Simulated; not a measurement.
Step 1 of the relaxation of C on the As site + 1 H in zinc-blende BAs, charge 0: positions (Å) and forces (eV/Å). Level of theory: PBE, PAW (plane waves to 420 eV). 2×2×2 shifted k-points, no spin polarisation. The relaxation began from host sites with small random moves, except that H was put into a B–C bond, whose two atoms were moved further apart. Other starts of this defect can end lower.

```
65
Lattice="9.6190 0.0000 0.0000 0.0000 0.0000 -9.6190 0.0000 9.6190 0.0000" Properties=species:S:1:pos:R:3:forces:R:3 pbc="T T T"
B     -0.0417     0.0292    -0.0317    1.1454   -0.5460    0.8252
B     -0.1366     2.2602    -2.5401   -2.5580   -1.9046   -2.1983
B      2.3610     2.3748    -0.0281   -0.4707    2.8781   -0.9839
B      2.3639     0.0357    -2.3790    0.1548   -0.7329   -0.5297
C      1.4865     3.8650    -0.9651   -0.1703   -0.1875   -0.0530
As     1.1823     1.2417    -3.5665    0.5643   -1.1579   -1.5348
As     3.5625     1.1730    -1.2297    0.4123    0.6214    0.5978
As     3.5977     3.6032    -3.6662    0.1126    0.3043    1.6139
B      0.0483     4.8405     0.0174    0.9077   -1.9220   -1.8138
B      0.0449     7.1779    -2.4208   -0.9910    0.5402    0.5863
B      2.4127     7.2277     0.0579   -0.1855   -0.4688   -0.7608
B      2.3516     4.7850    -2.3915   -0.1151   -1.3332    2.4071
As     1.2103     8.4135    -1.1995   -0.3619   -0.0656    0.3957
As     1.2284     6.0163    -3.5532   -0.6958   -0.5435   -1.0225
As     3.6505     6.0451    -1.2271   -0.8003   -0.7484    1.0868
As     3.6023     8.4242    -3.6081   -0.2015    0.2307    0.0810
B     -0.0079    -0.0021    -4.8057    0.3012    0.2252   -0.0180
B      0.0156     2.3536    -7.2414   -0.6881    1.2670    0.6242
B      2.4218     2.4566    -4.7845   -0.6408   -0.8913   -0.7047
B      2.3979    -0.0058    -7.2147    0.2113    0.0411    0.1968
As     1.1977     3.6137    -6.0078   -0.3798   -0.1721   -0.0267
As     1.2186     1.2328    -8.3675   -0.4041   -0.7418   -1.2993
As     3.6057     1.1940    -6.0149   -0.1098    0.2749    0.2456
As     3.6086     3.6648    -8.4331   -0.6149   -1.0841    0.4741
B     -0.0556     4.7973    -4.7904    0.9599    0.2013   -0.0393
B      0.0022     7.2229    -7.2154   -0.0717   -0.2025   -0.0076
B      2.3963     7.2164    -4.8116    0.2032   -0.0930    0.1879
B      2.3485     4.8253    -7.2279    0.7774   -0.3224    0.4190
As     1.1970     8.4196    -6.0053   -0.0935   -0.0474   -0.0382
As     1.1740     5.9604    -8.4044    0.5466    1.6215    0.0739
As     3.5993     6.0138    -6.0159   -0.1044    0.0021   -0.0384
As     3.6031     8.4155    -8.4086    0.1854    0.2013    0.1046
B      4.8071    -0.0051    -0.0070   -0.1801    0.0639   -0.0092
B      4.7540     2.3820    -2.4060    0.4591    0.3414   -0.2016
B      7.1785     2.3586     0.0139    0.6566    0.8366   -0.6552
B      7.2164    -0.0024    -2.4131    0.2147    0.0505    0.3953
As     6.0034     3.6083    -1.1995   -0.5895   -0.8503    0.2431
As     6.0180     1.1987    -3.6017   -0.1883    0.1452    0.0229
As     8.4748     1.2158    -1.1968   -2.0819   -0.5873   -0.1251
As     8.4256     3.5495    -3.6211   -1.0461    0.8840   -0.0157
B      4.8197     4.7817     0.0522    0.1617    0.8194   -1.1024
B      4.8040     7.2184    -2.3990    0.3489    0.2564   -0.4140
B      7.2169     7.2228     0.0008   -0.2078   -0.2644    0.0002
B      7.1842     4.7629    -2.3818    0.4091    0.1336   -0.4924
As     6.0169     8.4208    -1.2085   -0.0129   -0.0067    0.0279
As     6.0108     6.0043    -3.6023    0.0740    0.0419    0.0317
As     8.3744     5.9695    -1.1975    1.1371    0.4688   -0.2545
As     8.4228     8.4228    -3.6092    0.1873   -0.3620    0.1601
B      4.8139     0.0071    -4.8061   -0.0271   -0.0862   -0.0173
B      4.8086     2.4087    -7.2062   -0.1031    0.1464   -0.2189
B      7.2149     2.4128    -4.8056   -0.2239   -0.1854   -0.2767
B      7.2193    -0.0069    -7.2114   -0.1663    0.1156    0.0351
As     6.0164     3.6106    -6.0049   -0.0973   -0.0729   -0.0578
As     6.0128     1.2071    -8.4242   -0.3583   -0.4219    0.3614
As     8.4194     1.2107    -6.0101   -0.0337   -0.2570   -0.1023
As     8.3727     3.6374    -8.4442    1.0044   -0.8993    0.1927
B      4.8090     4.8056    -4.8014    0.0072    0.2165   -0.3375
B      4.8045     7.2140    -7.2217    0.0038    0.0404    0.2253
B      7.2224     7.2142    -4.8057   -0.1259   -0.0513   -0.0492
B      7.2082     4.8127    -7.2084   -0.0784    0.1364   -0.0355
As     6.0082     8.4197    -6.0043    0.0390   -0.1235   -0.0829
As     6.0041     6.0114    -8.4121    0.1857    0.1789    0.1093
As     8.4120     6.0075    -6.0182   -0.0719    0.1800    0.2174
As     8.4084     8.4193    -8.4192    0.1437    0.1155   -0.1041
H      0.4962     2.8382    -1.9311    3.7349    3.7525    3.6787
```

The cell's energy here lies 3.44 eV above the relaxed end, reached after 9 steps.
